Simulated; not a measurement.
Defect: Br vacancy in RbBr (Fm-3m), charge state +1. Calculation: PBE, PAW (plane waves to 420 eV).

Cell of 64 host sites held at the relaxed PBE lattice; the Γ point alone; Fermi-Dirac width 0.01 eV, spin-restricted; finite-size errors left in. Static, classical nuclei. The charge state is imposed; whether it is stable for some Fermi level was not computed. Forms of the defect that were not tried may lie lower.

Barriers: single points on a 2×2×2 k-point mesh shifted by half a step at the bands' geometries.

The only route run: one Br atom jumps into the vacancy from a nearby Br site; the atom moves 4.75 Å along (0.00, 0.48, 0.48) of the unit cell; the moving atom starts with neighbours 2 Rb at 3.45, 2 Rb at 3.52, 2 Rb at 3.58 Å and ends with 2 Rb at 3.45, 2 Rb at 3.52, 2 Rb at 3.58 Å. Its barrier is 0.60 eV. The saddle point's order was not checked, and it lies on a symmetry element of the cell, where a band can be held. The defect has 12 equivalent sites to jump to, 4.96 Å away. Attempt frequency: take 10 THz as a typical guess.

**Question.** RbBr is molten at 1200 K. Supposing that the crystal could be kept solid there, estimate the defect's diffusion coefficient at 1200 K, how far it wanders in 10 years, and how much an error of 0.1 eV in the barrier would matter.

**Answer.** kT = 0.1034 eV, so each jump happens at Γ = ν exp(−E/kT) = 1.0e13 × exp(−5.80) ≈ 3.0e+10 s⁻¹. For uncorrelated jumps in a cubic host D = z λ² Γ / 6 = 12 × (4.96e-8 cm)² × 3.0e+10 / 6 ≈ 1.5e-04 cm²/s. The root-mean-square distance is √(6Dt) ≈ 500 cm. An error of 0.1 eV changes D by a factor exp(0.1/kT) ≈ 2.6, and the distance by its square root. This extrapolates the solid past its melting point and doesn't describe the melt. It is the isolated defect's own diffusivity; trapping, its concentration and zero-point motion are left out.
